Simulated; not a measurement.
Results of HSE06 form with 10 % exact exchange (PAW) for BeS (model structure, from the rocksalt type, Fm-3m, No. 225).

Settings: plane-wave cutoff 460 eV, 10×10×10 k mesh, Fermi–Dirac smearing 0.01 eV, scalar-relativistic PAW data made under PBE.

Cell (relaxed with PBEsol):

```xyz
2
Lattice="0.0000 2.2949 2.2949 2.2949 0.0000 2.2949 2.2949 2.2949 0.0000" Properties=species:S:1:pos:R:3 pbc="T T T"
S      0.0000     0.0000     0.0000
Be     2.2949     2.2949     2.2949
```

**Question.** Give the computed band gap, smallest direct gap on the k points sampled and Γ–Γ gap.

**Answer.** 
- band gap: 1.28 eV (indirect)
- smallest direct gap on the k points sampled: 4.71 eV
- Γ–Γ gap: 6.40 eV

Note: the cell keeps the symmetry of its start, so it can be a saddle point; cell and atoms aren't relaxed at this level (pressure 2.3 GPa).

The computed numbers hold no vibrational or temperature effects.

A model structure was made by putting elements into a prototype or built by hand; it is no filed structure, need not be a known phase, and can be a saddle point held by its symmetry.
